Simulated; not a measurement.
Take WS₂ (space group P6_3/mmc, No. 194; a = 3.154 Å, c = 12.141 Å; layered, stacked along the Cartesian z axis) as the base. Axes: x lies along a and z along c of the hexagonal cell.

Calculations: DFT with PBE-D3(BJ), PAW potentials and a 420 eV plane-wave cutoff, no SOC.

The change: uniaxial strain ε_xx = −0.60 %, all other strain components held at zero; the atoms relax in the strained cell.

Predict the stress tensor and what it implies for the stiffness.

Stress of the strained cell less that of the base (GPa, compression positive):
```
   1.55    0.00    0.00
   0.00    0.31    0.00
   0.00    0.00    0.05
```

Then −Δσ_ii/ε with ε = -0.0060 gives relaxed-ion elastic constants: C11 ≈ 259 GPa and C12 ≈ 51 GPa.

Stability against distortions was not tested.
